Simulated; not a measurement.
A set of cells, compared by their work function (top / bottom face where they differ).

Cell A: a sheet of composition Tl2, 2 atoms, hexagonal cell of 5.26 Å (24.0 Å²), symmetry P6/mmm, 0.0 Å thick under 16 Å of vacuum, in-plane vectors relaxed; planes from bottom to top: Tl2, all atoms in one plane; a model cell; spin state with PBE: run without spin, k-point mesh 18×18×1.
```yaml
crystal:
  lattice:
    - [5.26145, 0.00000, 0.00000]
    - [-2.63072, 4.55655, 0.00000]
    - [0.00000, 0.00000, 16.00000]
  atoms:
    - { symbol: Tl, position: [0.33333, 0.66667, 0.50000] }
    - { symbol: Tl, position: [0.66667, 0.33333, 0.50000] }
```

Cell B: a sheet of composition Tl3, 3 atoms, hexagonal cell of 6.32 Å (34.6 Å²), symmetry P6/mmm, 0.0 Å thick under 16 Å of vacuum, in-plane vectors relaxed; planes from bottom to top: Tl3, all atoms in one plane; a model cell; spin state with PBE: run without spin, k-point mesh 12×12×1.
```yaml
crystal:
  lattice:
    - [6.32191, 0.00000, 0.00000]
    - [-3.16096, 5.47494, 0.00000]
    - [0.00000, 0.00000, 16.00000]
  atoms:
    - { symbol: Tl, position: [0.50000, 0.00000, 0.50000] }
    - { symbol: Tl, position: [0.00000, 0.50000, 0.50000] }
    - { symbol: Tl, position: [0.50000, 0.50000, 0.50000] }
```

Cell C: a sheet of composition Tl, 1 atom, hexagonal cell of 3.32 Å (9.5 Å²), symmetry P6/mmm, 0.0 Å thick under 16 Å of vacuum, in-plane vectors relaxed; planes from bottom to top: Tl; a model cell; spin state with PBE: run without spin, k-point mesh 24×24×1.
```yaml
crystal:
  lattice:
    - [3.32013, 0.00000, 0.00000]
    - [-1.66006, 2.87532, 0.00000]
    - [0.00000, 0.00000, 16.00000]
  atoms:
    - { symbol: Tl, position: [0.00000, 0.00000, 0.50000] }
```

All numbers come from an electronic-structure code, plane waves with PAW, the program's default PAW set, cutoff 420 eV, 500 eV for r2SCAN. The structures are at rest with PBE; other levels are single points on them. Neutral cells; Fermi-Dirac smearing of at most 0.10 eV in the solids, energies taken to zero width. The lattices are those relaxed with PBE, so at other levels the solids can be strained, which adds to the spread. The runs are scalar-relativistic, without spin-orbit coupling. A dispersion term ran beside these levels; it doesn't touch the electrons. Vacuum level less Fermi level; the slabs are metallic.

### Question
What does r2SCAN give for the work function (top / bottom face where they differ) of each cell (eV)?

### Answer
| system | r2SCAN |
|---|---|
| A | 3.59 |
| B | 3.73 |
| C | 3.73 |

With r2SCAN the top face's value is lowest for A and highest for B and C.

### Question
Does the picture change with the functional?

### Answer
| system | PBE |
|---|---|
| A | 3.58 |
| B | 3.69 |
| C | 3.70 |

No: with PBE too the value is lowest for A, and B and C are too close to rank.
